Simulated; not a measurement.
# Ag, response to strain

The reference is Ag in the fcc (Cu type) structure (space group Fm-3m, No. 225; a = 4.1489 Å; relaxed with 0.1 eV smearing). Axes: x, y, z lie along the cube axes.

Strains are applied to the cell and any free atomic positions relax.

The values are results of plane-wave PAW DFT at the PBE level (unnamed code 420 eV), spin-orbit coupling left out, earlier PAW set, not measurements.

Notes on the quantities. energy relative to the base: free energy F.

| variant | pressure | volume per atom | energy relative to the base |
|---|---|---|---|
| base | 0.0 GPa | 17.85 Å³ | 0 meV/atom |
| isotropic strain −2.46 % | … | 16.57 Å³ | … |
| isotropic strain +1.46 % | -3.5 GPa | 18.65 Å³ | +9.1 meV/atom |
| uniaxial strain ε_xx = +4.92 % | -3.7 GPa | 18.73 Å³ | +13 meV/atom |
| tensor shear ε_yz = −2.82 % | 0.3 GPa | 17.84 Å³ | +7.2 meV/atom |
| tensor shear ε_yz = −1.59 % | 0.1 GPa | 17.85 Å³ | +2.2 meV/atom |

Some entries are withheld; estimate them.


- isotropic strain −2.46 %, pressure: 8.4 GPa
- isotropic strain −2.46 %, energy relative to the base: +31 meV/atom

Whether these cells are dynamically stable was not tested.
